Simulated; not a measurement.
The reference is TlBr in the CsCl type structure (space group Pm-3m, No. 221; a = 4.053 Å). Axes: x, y, z lie along the cube axes.

All numbers come from PBE/PAW, no spin-orbit coupling.

Before the change:

```
Item                   Value
-------------------  -------
Smallest direct gap  1.99 eV
Band gap             1.99 eV
```

Perturbation: uniaxial strain ε_zz = +3.00 %, all other strain components held at zero, atoms relaxed at fixed cell.

Predict the new smallest direct gap and band gap.

The smallest direct gap goes up by 0.04 eV to 2.03 eV; the band gap shrinks by 0.04 eV to 1.95 eV.

Spin-orbit coupling, missing from the scalar runs, can matter with Tl. No phonon test of stability was made.
